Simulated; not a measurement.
Relaxation of the outer planes of the (323) surface of tetragonal indium in its 1x1 cell, outermost plane spacing 0.81 Å in the ideal cut.

The numbers are results of PBE (plane waves to 420 eV, PAW), not measurements.

Set-up: 14 atoms, 10.5 Å thick at the start (thin: even the middle planes shift from their bulk spacing, so the relaxations are this slab's own and may differ on a thicker one); mesh 7x7x1; 0.1 eV smearing; dipole correction on; all atoms relaxed; symmetry of the start imposed; no spin, no spin-orbit, no U.

```
plane  atoms  bulk spacing to the next (Å)  relaxed spacing (Å)  change (%)  rumpling (Å)
-----  -----  ----------------------------  -------------------  ----------  ------------
1         In                         0.806                  [?]         [?]          0.00
2         In                         0.806                0.755        -6.4          0.00
```

Task: Complete the blanks.

Result: 
- 1, relaxed spacing (Å): 0.593
- 1, change (%): -26.5
